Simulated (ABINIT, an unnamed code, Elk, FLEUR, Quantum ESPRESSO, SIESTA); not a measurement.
## Code comparison for CsCl (Pm-3m, 2 atoms in the cell)

Self-consistent single point.

```
CsCl
1.0
    4.11594     0.00000     0.00000
    0.00000     4.11594     0.00000
    0.00000     0.00000     4.11594
Cs Cl
1 1
Cartesian
  0.00000   0.00000   0.00000
  2.05797   2.05797   2.05797
```

Shared settings, as the unnamed code writes them: kpoints.mp_grid.grid = 4 4 4; magnetization.spin_orbit = true; scf.occupations.method = fermi_dirac; scf.occupations.width = 0.01 eV. Potentials and cutoffs stand in the table.

| code | model | pressure (GPa) | gap on the mesh (eV) | cutoff |
|---|---|---|---|---|
| Quantum ESPRESSO | PBE, spin-orbit coupling, PseudoDojo fully relativistic norm-conserving (PBE) pseudopotentials | 1.08 | 5.229 | 60 Ry |
| unnamed code | PBE with spin-orbit coupling, PAW files | 1.10 | 5.230 | 420 eV |
| FLEUR | PBE, all-electron FLAPW (FLEUR), scalar-relativistic valence with spin-orbit coupling in second variation | – | 5.325 | Kmax 3.8 1/bohr |
| ABINIT | PBE, spin-orbit coupling, PAW (JTH v2.0 PBE PAW) | 1.05 | 5.214 | 52 Ry |
| SIESTA | GGA PBE with spin-orbit coupling, numerical atomic orbitals DZP, PseudoDojo PBE fully relativistic norm-conserving potentials (rewritten from UPF to PSML) | – | 4.873 | grid 400 Ry |
| Elk | PBE, spin-orbit coupling in second variation, all-electron FP-LAPW, Elk's shipped species files, APW+lo basis with extra local orbitals | – | 5.196 | rgkmax 7.5 |

A dash marks a value that a program does not give, or that is left out as unsure.

Gaps are read on the mesh.

The spread over the programs that give each value: pressure within 0.05 GPa; gap on the mesh within 0.452 eV.

SIESTA uses small atom-centred bases, whose incompleteness enters pressures, forces and empty levels differently from a plane-wave cutoff. FLEUR and Elk treat all electrons, but the usual bases taken here (sphere radii, linearisation, local orbitals, empty states) were not tested for convergence, so the values are no reference for the others. In the gap, SIESTA (by 0.356) lies more than 0.12 eV from the median of the plane-wave programs.

The starting cell comes from a database of computed structures (which also holds hypothetical and non-ambient phases and stackings), without a prior relaxation at this level. Its lattice was rescaled by a random factor within 2.5 % of one.

Keys are those of the unnamed code.
